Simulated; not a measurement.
Take RbCl in the rock salt structure (space group Fm-3m, No. 225; a = 6.614 Å) as the base.

Computed with an electronic-structure code, r2SCAN, PAW, cutoff 500 eV, no SOC.

One change was made to it. Results:

The electron mass changes from 0.43 mₑ (at Γ) to 1.2 mₑ along k, 0.44 mₑ across (at X); the shortest interatomic distance decreases by 0.246 Å (3.307 Å → 3.061 Å); the width of the top valence band increases by 0.26 eV to 0.58 eV.

Question: Name the change that was made.
(A) pressure 7 GPa
(B) pressure 30 GPa
(C) pressure 3 GPa

Answer: A, pressure 7 GPa. For comparison, the electron mass in the other runs: pressure 30 GPa gives 1.1 mₑ along k, 0.37 mₑ across (at X); pressure 3 GPa gives 0.41 mₑ (at Γ).

The levels and masses belong to the bands next to the band gap. Load acts through the strain it causes; cell and atoms are relaxed under it. Masses are band curvatures over ±0.01 Å⁻¹ around the edge. Along k means along the line from Γ to the band edge. Whether these cells are dynamically stable was not tested. Competing high-pressure phases were not computed.
